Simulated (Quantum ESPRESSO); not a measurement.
Parameter sweep on SrMg₃O₄ (Pm-3m, 8 atoms in the cell)

```
CELL_PARAMETERS angstrom
      4.50596     0.00000     0.00000
      0.00000     4.50596     0.00000
      0.00000     0.00000     4.50596
ATOMIC_POSITIONS crystal
  Sr 0.00000 0.00000 0.00000
  Mg 0.00000 0.50000 0.50000
  Mg 0.50000 0.00000 0.50000
  Mg 0.50000 0.50000 0.00000
  O  0.50000 0.00000 0.00000
  O  0.00000 0.50000 0.00000
  O  0.00000 0.00000 0.50000
  O  0.50000 0.50000 0.50000
```

Base run A: PBEsol, GBRV 1.5 ultrasoft (PBESOL) pseudopotentials in Quantum ESPRESSO, self-consistent single point.

Its settings: ecutwfc = 40 Ry; ecutrho = 200 Ry; occupations = fixed; potentials = {Sr: sr_pbesol_v1.uspp.F.UPF, Mg: mg_pbesol_v1.4.uspp.F.UPF, O: o_pbesol_v1.2.uspp.F.UPF}; K_POINTS = automatic 6 6 6 0 0 0; nbnd = 38; conv_thr = 1e-09 Ry.

The starting cell comes from a database of computed structures (which also holds hypothetical and non-ambient phases and stackings), without a prior relaxation at this level. Its lattice was rescaled by a random factor within 2.5 % of one. In the base run, with a pressure of about 5 GPa the cell is away from its equilibrium volume at this level.

Runs:
- B: pseudopotentials: {Sr: sr_pbesol_v1.uspp.F.UPF, Mg: mg_pbesol_v1.4.uspp.F.UPF, O: o_pbesol_v1.2.uspp.F.UPF} → {Sr: sr_lda_v1.uspp.F.UPF, Mg: mg_lda_v1.4.uspp.F.UPF, O: o_lda_v1.2.uspp.F.UPF} [LDA (PZ)]
- C: pseudopotentials: {Sr: sr_pbesol_v1.uspp.F.UPF, Mg: mg_pbesol_v1.4.uspp.F.UPF, O: o_pbesol_v1.2.uspp.F.UPF} → {Sr: sr_pbe_v1.uspp.F.UPF, Mg: mg_pbe_v1.4.uspp.F.UPF, O: o_pbe_v1.2.uspp.F.UPF}; input_dft: default → rpbe [RPBE]
- D: pseudopotentials: {Sr: sr_pbesol_v1.uspp.F.UPF, Mg: mg_pbesol_v1.4.uspp.F.UPF, O: o_pbesol_v1.2.uspp.F.UPF} → {Sr: sr_pbe_v1.uspp.F.UPF, Mg: mg_pbe_v1.4.uspp.F.UPF, O: o_pbe_v1.2.uspp.F.UPF}; input_dft: default → revpbe [revPBE]
- E: pseudopotentials: {Sr: sr_pbesol_v1.uspp.F.UPF, Mg: mg_pbesol_v1.4.uspp.F.UPF, O: o_pbesol_v1.2.uspp.F.UPF} → {Sr: sr_pbe_v1.uspp.F.UPF, Mg: mg_pbe_v1.4.uspp.F.UPF, O: o_pbe_v1.2.uspp.F.UPF}; input_dft: default → blyp [BLYP]
- F: pseudopotentials: {Sr: sr_pbesol_v1.uspp.F.UPF, Mg: mg_pbesol_v1.4.uspp.F.UPF, O: o_pbesol_v1.2.uspp.F.UPF} → {Sr: sr_pbe_v1.uspp.F.UPF, Mg: mg_pbe_v1.4.uspp.F.UPF, O: o_pbe_v1.2.uspp.F.UPF}; input_dft: default → wc [Wu-Cohen GGA]
- G: pseudopotentials: {Sr: sr_pbesol_v1.uspp.F.UPF, Mg: mg_pbesol_v1.4.uspp.F.UPF, O: o_pbesol_v1.2.uspp.F.UPF} → {Sr: sr_pbe_v1.uspp.F.UPF, Mg: mg_pbe_v1.4.uspp.F.UPF, O: o_pbe_v1.2.uspp.F.UPF}; input_dft: default → pw91 [PW91]
- H: pseudopotentials: {Sr: sr_pbesol_v1.uspp.F.UPF, Mg: mg_pbesol_v1.4.uspp.F.UPF, O: o_pbesol_v1.2.uspp.F.UPF} → {Sr: sr_pbe_v1.uspp.F.UPF, Mg: mg_pbe_v1.4.uspp.F.UPF, O: o_pbe_v1.2.uspp.F.UPF}; input_dft: default → vdw-df2 [vdW-DF2]
- I: pseudopotentials: {Sr: sr_pbesol_v1.uspp.F.UPF, Mg: mg_pbesol_v1.4.uspp.F.UPF, O: o_pbesol_v1.2.uspp.F.UPF} → {Sr: sr_pbe_v1.uspp.F.UPF, Mg: mg_pbe_v1.4.uspp.F.UPF, O: o_pbe_v1.2.uspp.F.UPF}; input_dft: default → vdw-df-cx [vdW-DF-cx]
- J: pseudopotentials: {Sr: sr_pbesol_v1.uspp.F.UPF, Mg: mg_pbesol_v1.4.uspp.F.UPF, O: o_pbesol_v1.2.uspp.F.UPF} → {Sr: sr_pbe_v1.uspp.F.UPF, Mg: mg_pbe_v1.4.uspp.F.UPF, O: o_pbe_v1.2.uspp.F.UPF}; input_dft: default → rvv10 [rVV10]

```tsv
run	pressure (GPa)	gap on the mesh (eV)
A	5.14	2.183
B	0.60	2.169
C	12.66	2.448
D	11.91	2.416
E	(withheld)	2.495
F	5.76	2.172
G	8.95	2.316
H	(withheld)	2.505
I	6.68	2.361
J	10.02	(withheld)
```

Question: Fill in the missing entries.

Answer: 
- E, pressure (GPa): 12.44
- H, pressure (GPa): 14.04
- J, gap on the mesh (eV): 2.208
